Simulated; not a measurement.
Phonon-limited transport in NbP (Pm-3m)

Consider the following.

```
NbP
1.0
    3.08003     0.00000     0.00000
    0.00000     3.08003     0.00000
    0.00000     0.00000     3.08003
Nb P
1 1
Cartesian
  0.00000   0.00000   0.00000
  1.54001   1.54001   1.54001
```

All values below come from PBEsol, DFPT electron-phonon coupling, linearised Boltzmann equation (plane waves, PAW, scalar-relativistic). How the cell was made: relaxed with this functional, without spin-orbit coupling.

| Quantity | Result |
|---|---|
| resistivity at 300 K | 20 μΩ·cm |
| electron mean free path at 300 K (weighted by the current that each state carries) | 6.1 nm |
| density of states at the Fermi level | 0.53 states/(eV·spin·cell) |
| Hall coefficient at 300 K | -26 ×10⁻¹¹ m³/C |

A metal at this level (no band gap). Only scattering by harmonic phonons is included (no impurities, grain boundaries, electron-electron scattering or thermal expansion). Spin-orbit coupling is left out. Halving the electron mesh (28x28x28) moves the resistivity by up to 2 % at 300 K, the mean free path by up to 4 %. Smearing 0.20 eV; phonons on a 5x5x5 q mesh, which this run doesn't test and which matters most at low temperature.

Computed structure with no diffraction record at hand here (it may be known, metastable or hypothetical): NbP (Pm-3m).
